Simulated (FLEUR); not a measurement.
# FLEUR run on BaF2 (I4mm, 3 atoms in the cell): self-consistent single point

Computed with FLEUR with PBE, all-electron FLAPW (FLEUR), scalar-relativistic valence.

Input:

Input of the input generator:

```
BaF2 FLAPW
&input film=f /
-0.0000000000 3.0907000000 3.0907000000
3.0907000000 -0.0000000000 3.0907000000
3.0907000000 3.0907000000 -0.0000000000
1.8897261246
1.0 1.0 1.0

3
56 0.0080890000 0.0080890000 -0.0080890000
9 0.2500000000 0.2500000000 0.2500000000
9 0.7500000000 0.7500000000 0.7500000000

&comp jspins=1 /
&kpt div1=3 div2=3 div3=3 /
&end /
```

```xml
<?xml version="1.0" encoding="UTF-8" standalone="no"?>
<fleurInput fleurInputVersion="0.39">
   <comment>
      BaF2 FLAPW                                                                                          
   </comment>
   <calculationSetup>
      <cutoffs Kmax="3.8" Gmax="13.3" GmaxXC="13.3" numbands="0"/>
      <scfLoop itmax="80" minDistance="0.00001" maxIterBroyd="40" imix="Anderson" alpha="0.05" precondParam="0.0" spinf="2.0"/>
      <coreElectrons ctail="T" frcor="F" kcrel="0" coretail_lmax="0"/>
      <xcFunctional name="pbe" relativisticCorrections="F"/>
      <magnetism jspins="1"/>
      <soc l_soc="F" theta="0.0" phi="0.0" spav="F"/>
      <expertModes spex="0" secvar="F"/>
      <geometryOptimization l_f="T" forcealpha="1.0" forcemix="BFGS" epsdisp="0.00001" epsforce="0.00001"/>
      <ldaU l_linMix="F" mixParam="0.05" spinf="1.0"/>
   </calculationSetup>
   <cell>
      <bzIntegration valenceElectrons="24.0" mode="hist" fermiSmearingEnergy="0.00036749">
         <kPointListSelection listName="default-1"/>
         <!-- k-points included here -->
         <xi:include xmlns:xi="http://www.w3.org/2001/XInclude" href="kpts.xml"> </xi:include>
      </bzIntegration>
      <!-- symmetry operations included here -->
      <xi:include xmlns:xi="http://www.w3.org/2001/XInclude" href="sym.xml"> </xi:include>
      <bulkLattice scale="1.0">
         <bravaisMatrix>
            <row-1>    0.0000000000000000     5.8405765333012196     5.8405765333012196</row-1>
            <row-2>    5.8405765333012196     0.0000000000000000     5.8405765333012196</row-2>
            <row-3>    5.8405765333012196     5.8405765333012196     0.0000000000000000</row-3>
         </bravaisMatrix>
      </bulkLattice>
   </cell>
   <atomSpecies>
      <species name="Barium (Ba)" element="Ba" atomicNumber="56">
         <mtSphere radius="2.68" gridPoints="925" logIncrement="0.014"/>
         <atomicCutoffs lmax="10" lnonsphr="8"/>
         <electronConfig flipSpins="F">
            <coreConfig>(1s1/2) (2s1/2) (2p1/2) (2p3/2) (3s1/2) (3p1/2) (3p3/2) (4s1/2) (3d3/2) (3d5/2) (4p1/2) (4p3/2) (4d3/2) (4d5/2)</coreConfig>
            <valenceConfig>(5s1/2) (5p1/2) (5p3/2) (6s1/2)</valenceConfig>
         </electronConfig>
         <energyParameters s="6" p="6" d="5" f="4"/>
         <lo type="SCLO" l="0" n="5" eDeriv="0"/>
         <lo type="SCLO" l="1" n="5" eDeriv="0"/>
      </species>
      <species name="Fluorine (F)" element="F" atomicNumber="9">
         <mtSphere radius="1.68" gridPoints="583" logIncrement="0.019"/>
         <atomicCutoffs lmax="6" lnonsphr="4"/>
         <electronConfig flipSpins="F">
            <coreConfig>(1s1/2)</coreConfig>
            <valenceConfig>(2s1/2) (2p1/2) (2p3/2)</valenceConfig>
            <stateOccupation state="(2p1/2)" spinUp="0.8333333333333" spinDown="0.8333333333333"/>
            <stateOccupation state="(2p3/2)" spinUp="1.6666666666667" spinDown="1.6666666666667"/>
         </electronConfig>
         <energyParameters s="2" p="2" d="3" f="4"/>
      </species>
   </atomSpecies>
   <atomGroups>
      <atomGroup species="Barium (Ba)">
         <relPos label="                   1">.0080890000 .0080890000 -.0080890000</relPos>
         <force calculate="T" relaxXYZ="TTT"/>
      </atomGroup>
      <atomGroup species="Fluorine (F)">
         <relPos label="                   2">1.000/4.000 1.000/4.000 1.000/4.000</relPos>
         <relPos label="                   3">-1.000/4.000 -1.000/4.000 -1.000/4.000</relPos>
         <force calculate="T" relaxXYZ="TTT"/>
      </atomGroup>
   </atomGroups>
   <output dos="F" band="F" slice="F">
      <checks vchk="F" cdinf="F"/>
      <bandDOS minEnergy="-.5*Htr" maxEnergy="0.5*Htr" sigma="0.015" storeEVData="T"/>
      <vacuumDOS vacdos="F" integ="F" star="F" nstars="0" locx1="0.0" locy1="0.0" locx2="0.0" locy2="0.0" nstm="0" tworkf="0.0"/>
      <unfoldingBand unfoldBand="F" supercellX="1" supercellY="1" supercellZ="1"/>
      <plotting iplot="0" polar="F">
         <plot TwoD="T" vec1="  1.0  0.0  0.0" vec2="  0.0  1.0  0.0" vec3="  0.0  0.0  1.0" zero="  0.0  0.0  0.0" file="plot"/>
      </plotting>
      <chargeDensitySlicing numkpt="0" minEigenval="0.0" maxEigenval="0.0" nnne="0" pallst="F"/>
      <specialOutput eonly="F"/>
      <magneticCircularDichroism mcd="F" energyLo="-10.0" energyUp="0.0"/>
   </output>
  <!-- We include the file relax.xml here to enable relaxations (see documentation) -->
  <xi:include xmlns:xi="http://www.w3.org/2001/XInclude" href="relax.xml"> <xi:fallback/> </xi:include>
</fleurInput>
```

Output (repeated stretches shortened):

```
      Welcome to FLEUR        (www.flapw.de)
      MaX-Release 8.1          (www.max-centre.eu)

 ========== k-point set info ==========
 Selected k-point list: default-1
 k-point list type: mesh
 3 x 3 x 3
 Number of k points: 6

 ------------Calculation Setup---------------------------
           1           2           3           6
 Number of basis functions:          393
 Iteration:     1   Distance:      13.02899071 me/bohr^3
 Iteration:     2   Distance:      11.10542267 me/bohr^3
 Iteration:     3   Distance:       4.51780254 me/bohr^3
 Iteration:     4   Distance:       5.75500407 me/bohr^3
 Iteration:     5   Distance:       1.18345879 me/bohr^3
 Iteration:     6   Distance:       1.15285383 me/bohr^3
   [... 6 lines left out ...]
 Iteration:    13   Distance:       0.00027980 me/bohr^3
 Iteration:    14   Distance:       0.00015106 me/bohr^3
 Iteration:    15   Distance:       0.00003068 me/bohr^3
 Iteration:    16   Distance:       0.00002699 me/bohr^3
 Iteration:    17   Distance:       0.00000104 me/bohr^3
 Reset of history

 Run finished successfully
 Stop message:
   Structural relaxation: new displacements generated

[file out, last iteration]
             iter=     18
          p o t e n t i a l   g e n e r a t o r
[...]
          integral of pseudo charge density inside the slab=        0.000000   0.000000
     coulomb potential in the interstitial region:
          density-coulomb potential integrals
          total density-coulomb potenti   -13709.0557729822
          density-effective potential integrals for spin  1
          total density-effective poten   -1.3995015011E+04
          charge density-energy density integrals
          total charge density-energy d   -2.1928435256E+02
 Updated energy parameters for spin:           1
  Atom    1 6s branch from -0.59 to  3.05 htr. ; e_l =  0.2100
  Atom    1 6p branch from  0.12 to  3.79 htr. ; e_l =  0.3173
  Atom    1 5d branch from -2.80 to  1.24 htr. ; e_l =  0.2906
  Atom    1 4f branch from -9.99 to  0.67 htr. ; e_l =  0.4682
  Atom    1 5s branch from -8.47 to -0.59 htr. ; e_l(l -0.7602
  Atom    1 5p branch from -6.16 to  0.12 htr. ; e_l(l -0.2312
  Atom    2 2s branch from-23.86 to -0.22 htr. ; e_l = -0.6386
  Atom    2 2p branch from -9.99 to  0.50 htr. ; e_l =  0.0212
  Atom    2 3d branch from -9.99 to  4.35 htr. ; e_l =  0.4831
  Atom    2 4f branch from -9.99 to  7.55 htr. ; e_l =  0.6439
[...]
 fermi energy and band-weighting factors:
at   0.33333   0.33333   0.33333   k-weight:    0.296296
   19 eigenvalues :
   -0.761707   -0.631160   -0.627065   -0.215184   -0.214475   -0.214012    0.029538    0.029703
    0.048096    0.052828    0.066302    0.066337    0.391818    0.417034    0.417164    0.460630
    0.504345    0.504426    0.529068
   [... 2 blocks of this kind left out ...]

[...]
FERMIE:
          first approx. to ef    (T=0)  :   0.069741 htr   (energy of the highest occ. eigenvalue)
          number of occ. states  (T=0)  :         72
          first approx. to seigv (T=0)  :  -4.727508 htr
          sum of weights of occ. states :  12.000000
          sum of semicore charge        :   0.000000 e
FERHIS:  Fermi-Energy by histogram:
          bandgap                     :   0.261094 htr
          charge neutrality (T=0)     :   0.000000    (zero if the highest occ. eigenvalue is "entirely" occupied)
          no eigenvalues within 8 tkb of ef reverts to the t=0 k method.
          number of occ. states       :        72
          sum of the valence weights  :   12.000000
          entropy         :   0.000000 *kb htr/K =   0.00000 htr/K
          sum of val. single particle energies:        -4.7275084992 htr
 Direct bandgap for spin            1 :   0.26197860318870708       Htr
 at k-point            6  with k-vector    0.0000000000000000        0.0000000000000000        0.0000000000000000
          valence density: spin= 1
[...]
     l-like charge
     atom     s        p        d        f        total
 -->  1    1.94057  5.31919  0.15199  0.04603    7.46648
 -->  2    1.80217  4.63464  0.00276  0.00046    6.44010
          total charge for spin  1=   24.000000
          interst. charge =       3.653311
          mt charge=              7.466481    6.440104
          total charge  =   24.000000
          z= 56.     r(1)=  0.645805E-05     dx= 0.014000     m.t.index= 925
               n    l     j    energy       weight
               1.   0.   0.5-1367.6902      2.0000
               2.   0.   0.5 -215.6827      2.0000
               2.   1.   0.5 -203.1289      2.0000
   [... 11 lines left out ...]
          atom type    1  (spin 1)
          kinetic energy=  0.864385843165E+04     sum of the eigenvalues= -0.500602702373E+04
          0.00091224  electrons lost from core.
          z=  9.     r(1)=  0.264777E-04     dx= 0.019000     m.t.index= 583
               n    l     j    energy       weight
               1.   0.   0.5  -23.8596      2.0000
          atom type    2  (spin 1)
          kinetic energy=  0.744758910111E+02     sum of the eigenvalues= -0.477192539568E+02
          0.00000000  electrons lost from core.
          total charge for spin  1=   74.000000
          interst. charge =       3.654222
          mt charge=             53.465569    8.440105
          total charge  =   74.000000
          zc=    74.000000     qfix=    1.000000
     t o t a l  e n e r g y
          sum of eigenvalues =             -5106.1930401398
          density-coulomb potential int   -13709.0557729822
          density-effective potential i   -13995.0150111575
          charge density-ex.-corr.energ     -219.2843525590
          el.-nucl. inter. diff. m.t.       9880.8122453608
          Madelung term for atom type:       -30.1875517216
          el.-nucl. inter. diff. m.t.        237.7523037120
          Madelung term for atom type:        -5.6665694850
 ---->    total energy=                    -8339.4089383117 htr
 ---->    (input%tkb*entropy) TS=              0.0000000000 htr
 ---->    free energy=                     -8339.4089383117 htr
      extrapolation for T->0
 ---->    total electron energy=           -8339.4089383117 htr
 ***** TOTAL FORCES ON ATOMS *****
 TOTAL FORCE FOR ATOM TYPE=  1  X=  0.000   Y=  0.000   Z=  0.094
                       FX_TOT= 0.000000 FY_TOT= 0.000000 FZ_TOT=-0.003592
 TOTAL FORCE FOR ATOM TYPE=  2  X=  2.920   Y=  2.920   Z=  2.920
                       FX_TOT= 0.000000 FY_TOT= 0.000000 FZ_TOT= 0.001741
```

The run converged in 17 iterations. FLEUR gives forces in its relaxation mode, with a further iteration, so its stop message speaks of a relaxation.

The starting cell has typed, rounded lattice constants, without a prior relaxation at this level. Its lattice was rescaled by up to half a per cent. One atom was moved a little off its site on purpose. Values depend on the basis (sphere radii, cutoffs, local orbitals), which need not be converged. Another mesh or the band path of this cell gives a smaller gap, so this value is not converged in the mesh.

Cost on one core of a shared machine: roughly 40 s.
